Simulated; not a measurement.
The parent structure is ZrS2 in the CdI2 type structure (space group P-3m1, No. 164; a = 3.635 Å, c = 5.720 Å; layered, stacked along the Cartesian z axis). Axes: x lies along a and z along c of the hexagonal cell.

Levels (PAW): PBE-D3(BJ) (420 eV, no spin-orbit coupling); HSE06 (420 eV, no spin-orbit coupling).

Its gap is 0.66 eV with PBE-D3(BJ) and 1.42 eV with HSE06.

It is then changed as follows: uniaxial strain ε_xx = −0.89 %, all other strain components held at zero; the atoms relax in the strained cell.

With PBE-D3(BJ) the gap becomes 0.60 eV.

**Question.** If the HSE06 correction stayed the same, what would the HSE06 gap be, and what does the HSE06 run give?

**Answer.** A rigid correction of +0.76 eV gives 1.36 eV. The HSE06 run gives 1.35 eV, so the two effects roughly add.

Single points use the geometry relaxed with PBE-D3(BJ). HSE06 was sampled on its mesh, a few special points and the semilocal edge points, so its gap is an upper bound. Whether these cells are dynamically stable was not tested.
